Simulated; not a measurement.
Starting structure for the (10-10) surface of hexagonal La2O3 in its 1x1 cell (cut with top plane La + O, bottom plane La + O), outermost plane spacing 1.14 Å in the ideal cut.

```yaml
crystal:
  lattice:
    - [3.94066, 0.00000, 0.00000]
    - [0.00000, 6.18750, 0.00000]
    - [0.00000, 0.00000, 29.00000]
  atoms:
    - { symbol: La, position: [0.00000, 0.75263, 0.28425] }
    - { symbol: O, position: [0.00000, 0.35469, 0.28425] }
    - { symbol: O, position: [0.50000, 0.00000, 0.32348] }
    - { symbol: La, position: [0.00000, 0.24737, 0.36271] }
    - { symbol: O, position: [0.00000, 0.64531, 0.36271] }
    - { symbol: La, position: [0.50000, 0.75263, 0.40193] }
    - { symbol: O, position: [0.50000, 0.35469, 0.40193] }
    - { symbol: O, position: [0.00000, 0.00000, 0.44116] }
    - { symbol: La, position: [0.50000, 0.24737, 0.48039] }
    - { symbol: O, position: [0.50000, 0.64531, 0.48039] }
    - { symbol: La, position: [0.00000, 0.75263, 0.51961] }
    - { symbol: O, position: [0.00000, 0.35469, 0.51961] }
    - { symbol: O, position: [0.50000, 0.00000, 0.55884] }
    - { symbol: La, position: [0.00000, 0.24737, 0.59807] }
    - { symbol: O, position: [0.00000, 0.64531, 0.59807] }
    - { symbol: La, position: [0.50000, 0.75263, 0.63729] }
    - { symbol: O, position: [0.50000, 0.35469, 0.63729] }
    - { symbol: O, position: [0.00000, 0.00000, 0.67652] }
    - { symbol: La, position: [0.50000, 0.24737, 0.71575] }
    - { symbol: O, position: [0.50000, 0.64531, 0.71575] }
```

Level of theory: PBE (plane waves to 420 eV, PAW).

Set-up: 20 atoms, La8O12, 12.5 Å thick at the start; mesh 7x4x1; 0.025 eV smearing; dipole correction on; all atoms relaxed; start symmetry kept, larger cells not searched; no spin, no spin-orbit, no U.

Q: Which atoms move most when this structure relaxes, how far, and what energy is gained?

A: the energy falls by 3.67 eV. Moves over a fifth of the largest (Å, atoms counted from 1):

| atom | Δx | Δy | Δz |
|---|---|---|---|
| O2 | 0.00 | 0.53 | 0.00 |
| O20 | 0.00 | -0.53 | 0.00 |
| La4 | 0.00 | 0.23 | -0.25 |
| La16 | 0.00 | -0.23 | 0.25 |
| O3 | 0.00 | -0.31 | -0.07 |
| O18 | 0.00 | 0.31 | 0.07 |
| La1 | 0.00 | 0.19 | 0.21 |
| La19 | 0.00 | -0.19 | -0.21 |
| O8 | 0.00 | -0.06 | 0.16 |
| O13 | 0.00 | 0.06 | -0.16 |
| O5 | 0.00 | 0.13 | 0.09 |
| O17 | 0.00 | -0.13 | -0.09 |
| O7 | 0.00 | -0.02 | -0.15 |
| O15 | 0.00 | 0.02 | 0.15 |
| La6 | 0.00 | 0.10 | 0.10 |
| La14 | 0.00 | -0.10 | -0.10 |

Path of the relaxation:

| step | E − E_final (eV) | largest force component (eV/Å) |
|---|---|---|
| 1 | 3.667 | 2.977 |
| 2 | 0.915 | 1.354 |
| 4 | 0.106 | 0.734 |
| 5 | 0.025 | 0.212 |
| 6 | 0.006 | 0.089 |
| 7 | 0.001 | 0.081 |
| 9 | 0.000 | 0.022 |
| 10 | 0.000 | 0.004 |
